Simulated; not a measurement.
For BaO₂ (I4/mmm, No. 139), PBEsol (plane waves, PAW) gives:

lattice constant a: 3.774 Å
lattice parameter c: 6.754 Å

### Question
What does HSE06 (plane waves, PAW) give for the same quantities?

### Answer

- lattice constant a: 3.805 Å (rises by 0.8 %)
- lattice parameter c: 6.861 Å (increases by 1.6 %)

Changes are worked out from the printed values.

Unless a cell is named, each level is at its own relaxed cell (PBEsol 16.03, HSE06 16.55 Å³/atom).

The program's density-functional and Hartree–Fock values are scalar-relativistic unless marked +SOC, with PAW data made under PBE.
